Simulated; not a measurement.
Ga vacancy in an ideal free-standing model of monolayer GaN (start: the Ga site; 32-site cell, 2×2×1 Γ-centred sampling), charge 0. All values below come from PBE, PAW (plane waves to 420 eV).

- total energy of the defect cell: -62884.7239 eV
- total energy of the perfect cell: -66675.2954 eV
- μ(Ga) in alpha gallium, atoms added −1: -3783.0212 eV
- Δμ(Ga), N-rich: -0.172 eV

Q: Work out the formation energy.

A: E_f = E(defect) − E(perfect) − Σ n μ = 3790.572 − (3783.193) = 7.38 eV.
